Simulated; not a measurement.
# HfN, response to strain

Take HfN in the rock salt structure (space group Fm-3m, No. 225; relaxed with 0.1 eV smearing) as the base.

```
CELL_PARAMETERS angstrom
      0.00000     2.27408     2.27408
      2.27408     0.00000     2.27408
      2.27408     2.27408     0.00000
ATOMIC_POSITIONS crystal
  Hf 0.00000 0.00000 0.00000
  N  0.50000 0.50000 0.50000
```

Cartesian axes are those of the cell as printed.

Strains are applied to the cell and any free atomic positions relax; under biaxial strain the out-of-plane vector relaxes too.

All numbers come from PBE, no spin-orbit coupling.

Notes on the quantities. energy relative to the base: free energy F.

```json
[
 {"biaxial strain, plane normal [001], relaxed out of plane (%)": "0", "energy relative to the base (meV/atom)": "0.0"},
 {"biaxial strain, plane normal [001], relaxed out of plane (%)": "0.5", "energy relative to the base (meV/atom)": "1.2"},
 {"biaxial strain, plane normal [001], relaxed out of plane (%)": "1", "energy relative to the base (meV/atom)": "4.5"},
 {"biaxial strain, plane normal [001], relaxed out of plane (%)": "1.5", "energy relative to the base (meV/atom)": "9.9"},
 {"biaxial strain, plane normal [001], relaxed out of plane (%)": "2", "energy relative to the base (meV/atom)": "?"},
 {"biaxial strain, plane normal [001], relaxed out of plane (%)": "2.5", "energy relative to the base (meV/atom)": "26.6"},
 {"biaxial strain, plane normal [001], relaxed out of plane (%)": "3", "energy relative to the base (meV/atom)": "37.5"}
]
```

### Question
Fit ΔE = Aε² + Bε³ (ε in %) to the rows shown and predict the withheld row.

### Answer
Least squares on the printed values gives A = 4.67 and B = -0.17 meV/atom (largest residual 0.1 meV/atom); this predicts 17.3 meV/atom, and the run gives 17.3 meV/atom, in agreement.

No phonon test of stability was made. The final runs are not spin-polarised. An odd electron count without spin: HfN.
